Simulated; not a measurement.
We consider NiAs-type CoSb, described by revPBE (plane waves, PAW).

Settings: plane-wave cutoff 520 eV, 18×18×12 k mesh (along the axes of the cell as run), Fermi–Dirac smearing 0.05 eV, no spin polarisation, scalar-relativistic PAW data made under PBE.

Shape and atoms are relaxed at each volume.

Pressure at four volumes; x = ln(V/17.216 Å³). One pressure is withheld.

```csv
V (Å³/atom),x,P (GPa)
16.527,-0.0408,?
16.871,-0.0202,2.67
17.216,0.0000,0.01
17.904,0.0392,-4.47
```

### Question
Pass a parabola P(x) through the three rows shown, estimate the bulk modulus and its pressure derivative near zero pressure, and predict the withheld pressure.

### Answer
Slopes between the rows: (0.01 − (2.67))/(0.0000 − (-0.0202)) = -131.68 and (-4.47 − (0.01))/(0.0392 − (0.0000)) = -114.29 GPa. Their difference over the span 0.0594 is c = 17.39/0.0594 = 292.8 GPa, so P(x) = 2.67 + (-131.68)(x − (-0.0202)) + 292.8 (x − (-0.0202))(x − (0.0000)). At the middle row B = −dP/dx = −[-131.68 + 292.8 × 0.0202] = 125.8 GPa, and B′ = dB/dP = 2c/B = 4.7. At x = -0.0408 the parabola gives 5.63 GPa; the run gives 5.67 GPa. The Birch–Murnaghan fit to the energies at all volumes has B0 = 126 GPa and B′ = 4.9.

Note: the bulk modulus comes from volumes at which shape and atoms were relaxed.

Spin–orbit coupling is not included.
